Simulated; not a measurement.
Start from InAs in the zinc blende structure (space group F-43m, No. 216; a = 6.186 Å). Axes: x, y, z lie along the cube axes.

Level of theory: PBE (PAW, without spin-orbit coupling).

Before the change:

- Shortest interatomic distance = 2.679 Å

Perturbation: biaxial strain −3.00 %, plane normal [001], relaxed out of plane (Cartesian); in-plane vectors clamped, the third vector and the atoms free.

Problem. What happens to the energy relative to the base?

Solution. The energy grows by 12 meV/atom.

Problem. Predict the new shortest interatomic distance.

Solution. The shortest interatomic distance falls by 0.0245 Å to 2.654 Å.

The mesh was chosen for an insulator and is coarse for the gapless case. Whether these cells are dynamically stable was not tested. All final runs are without spin polarisation.
